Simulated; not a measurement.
**Worked example: self-consistent single point of TlPdF3 (P1, 5 atoms in the cell) in the unnamed code**

Method of the run: PBEsol, default PAW files made with PBE (plane waves; the unnamed code).

This input was run:

Unnamed-code input:
```yaml
crystal:
  lattice:
    - [4.292687, 0.000000, 0.000000]
    - [0.016333, 4.292726, 0.000000]
    - [0.003447, 0.033993, 4.293425]
  atoms:
    - { symbol: Tl, position_ang: [4.308163, 4.318296, 4.315047] }
    - { symbol: Pd, position_ang: [2.156540, 2.153525, 2.091928] }
    - { symbol: F, position_ang: [0.010083, 2.147506, 2.085402] }
    - { symbol: F, position_ang: [2.164393, 2.179361, 4.238212] }
    - { symbol: F, position_ang: [2.161356, 4.299820, 2.088794] }
basis:
  ecutwfc: 420.0
kpoints:
  mp_grid: { grid: [6, 6, 6] }
hamiltonian:
  xc: pbesol
  pseudopotentials: { kind: paw }
scf:
  occupations: { method: gaussian, width: 0.1 }
output:
  forces: true
  eigenvalues: true
  stress: true
```

Output, abridged:

```
WARN dft: RAYON_NUM_THREADS=1 ignored (pool sized by the plan → 1); use --threads N
Pseudopotentials: kind: paw
Pseudopotential: Tl, paw, valence charge 13
Pseudopotential: Pd, paw, valence charge 18
Pseudopotential: F, paw, valence charge 7
Crystal: 5 atoms, lattice volume = 79.116 Å³
Basis set: ecut = 420 eV, 1551 PW (Γ), exchange–correlation on 60×60×60 points (8 copies of the dense FFT grid, shifted against one another)
Bands: 32, of which v1, the nominal top of the filled ones, is band 26 counted from 1 (25 counted from 0)
Symmetry: 1 space group operations
Space group: P1 (ITA 1), of the structure as read, at distance tolerance 4.3e-5 Å
k-points: 112 of 216 (time reversal used)
PAW frozen core: Tl, regenerated for the run's functional, and the local potential with it
PAW frozen core: Pd, regenerated for the run's functional, and the local potential with it
PAW frozen core: F, regenerated for the run's functional, and the local potential with it
Initial density: superposition of atomic densities (neutral atoms: chi_scale 0, normalization atom), corrected by the library's trained network
Initial wavefunctions: pseudopotential atomic-orbital guess
Eigensolver: davidson
Functional: x = pbesol(κ = 0.804, μ = 0.12345679012345678), c = pbesol(β = 0.046)
SCF iter   1: F=—  HF=-20602.116583 eV  |F-HF|=—  |Δ(HF+E_count)|=         —  Δρ=1.35e-2  dr2=9.11e-2  ethr=1.77e-3  ⟨swp⟩=5.6  Hψ=13899  notcnv=0  defer=4
all-band conjugate gradients solve this SCF's bands
preconditioner: auto → LDOS
SCF iter   2: F=—  HF=-20602.129943 eV  |F-HF|=—  |Δ(HF+E_count)|=   1.34e-2  Δρ=1.62e-2  dr2=1.19e-1  ethr=1.75e-4  ⟨swp⟩=2.1  Hψ=7816  notcnv=0  defer=126
SCF iter   3: F=—  HF=-20602.091981 eV  |F-HF|=—  |Δ(HF+E_count)|=   3.80e-2  Δρ=1.07e-3  dr2=5.90e-4  ethr=1.75e-4  ⟨swp⟩=2.0  Hψ=6468  notcnv=0  defer=126
SCF iter   4: F=—  HF=-20602.091877 eV  |F-HF|=—  |Δ(HF+E_count)|=   1.05e-4  Δρ=3.34e-4  dr2=8.68e-5  ethr=1.14e-6  ⟨swp⟩=2.0  Hψ=6934  notcnv=0  defer=120
SCF iter   5: F=—  HF=-20602.091672 eV  |F-HF|=—  |Δ(HF+E_count)|=   2.04e-4  Δρ=9.21e-5  dr2=6.21e-6  ethr=1.67e-7  ⟨swp⟩=2.0  Hψ=5117  notcnv=0  defer=120
SCF iter   6: F=—  HF=-20602.091672 eV  |F-HF|=—  |Δ(HF+E_count)|=   3.80e-7  Δρ=1.84e-5  dr2=1.88e-7  ethr=1.19e-8  ⟨swp⟩=2.0  Hψ=5580  notcnv=0  defer=120
SCF iter   7: F=-20602.091672 eV  HF=-20602.091672 eV  |F-HF|=2.51e-8  |Δ(HF+E_count)|=   9.51e-9  Δρ=5.50e-6  dr2=3.53e-8  ethr=1.92e-10  ⟨swp⟩=8.3  Hψ=14063  notcnv=0
SCF 1 converged in 7 iterations: F = -20602.091672 eV  dr2 = 3.53e-8
SCF converged after 7 iterations
Free energy (F): -20602.091672 eV
Harris-Foulkes:  -20602.091672 eV  (|F-HF|=2.51e-8)
Internal energy: -20602.083923 eV  (E = F + TS)
E sigma→0 (E₀):  -20602.087797 eV
Entropy (-TS):   -0.007749 eV (-1.550 meV/atom)
Fermi energy:    7.635810 eV
--- Per-component energies (eV) ---
  E_band       = -410.049697
  E_kinetic    = 1454.638527
  E_local      = -5412.316421  (includes V_loc(G=0)·N_el)
  E_nonlocal   = 764.368869
  E_hartree    = 2114.972494
  E_xc         = -628.417404
  E_vxc        = -651.955413  (∫ρ·V_xc dr)
  E_paw        = -14279.857985  (= ΣΔE_a)
  E_vpaw       = -794.735043  (= ΣTr[D̂ρ^β])
  E_aug_tail   = 0.006123  (compensation charges beyond the density's cutoff)
  E_ewald      = -4615.946242
  E_core_change = 0.468117  (= ΣΔE_core)
  E_smearing   = -0.007749  (= −TS)
  E_closure    = -0.000000  (closes the sum)
  Σ components = -20602.091672   (vs F -20602.091672, Δ=0.00e0)
--- Forces (eV/Å), atoms counted from 1 ---
  atom   1  Tl     0.00184679     0.00108040    -0.03249715
  atom   2  Pd    -0.00016670     0.00308628     0.03125804
  atom   3  F      0.00173723     0.00980237     0.00353125
  atom   4  F     -0.01016243    -0.01549860     0.00011701
  atom   5  F      0.00672646     0.00157488    -0.00279862
  max |Σ_I F_I| component: 3.89e-4 eV/Å
--- Stress (GPa, compression-positive) ---
       -2.102658      -0.047981      -0.011193
       -0.047981      -2.102397      -0.098310
       -0.011193      -0.098310      -2.136868
  P = ⅓ Tr σ = -2.1140 GPa (-21.140 kbar)
  The stress holds the Pulay correction. Without it, at fixed plane waves, as pw.x and ABINIT print it: P = -2.6432 GPa
--- Band table (eV; the first three rows and the last of 112) ---
  k-point 0: bands = ["-76.3375", "-42.1025", "-42.0999", "-42.0975", "-15.3735", "-15.0291", "-15.0220", "-2.5198", "-2.5191", "-2.4592", "-2.4588", "-2.4577", "2.1576", "2.1620", "2.1666", "3.0262", "3.7023", "3.7102", "3.7188", "3.7677", [...]
  k-point 1: bands = ["-76.3375", "-42.1027", "-42.1000", "-42.0978", "-15.3442", "-15.0278", "-15.0202", "-2.5291", "-2.5024", "-2.4742", "-2.4739", "-2.4567", "1.8046", "2.2128", "2.2171", "2.5405", "3.5333", "3.5390", "3.7556", "3.7662", [...]
  k-point 2: bands = ["-76.3375", "-42.1033", "-42.1002", "-42.0981", "-15.2843", "-15.0254", "-15.0173", "-2.5489", "-2.5039", "-2.5037", "-2.4676", "-2.4545", "1.2413", "1.9269", "2.3467", "2.3525", "3.1656", "3.1723", "3.7550", "3.8075", [...]
  k-point 111: bands = ["-76.3375", "-42.1049", "-42.1022", "-42.0998", "-15.0182", "-15.0145", "-15.0039", "-2.4716", "-2.4708", "-2.4705", "-2.4177", "-2.4174", "0.7914", "1.0885", "1.0942", "1.8714", "1.8920", "1.8940", "4.1371", "4.2279", [...]
```

The run converged in 7 iterations.

The starting cell comes from a database of computed structures (which also holds hypothetical and non-ambient phases and stackings), without a prior relaxation at this level. Its lattice was rescaled by up to half a per cent. One atom was moved a little off its site on purpose. Spin-orbit coupling is off. Spin polarisation is off. The unnamed code's pressure includes its estimate of the finite-basis (Pulay) stress. Without the estimate this run gives -2.64 GPa.
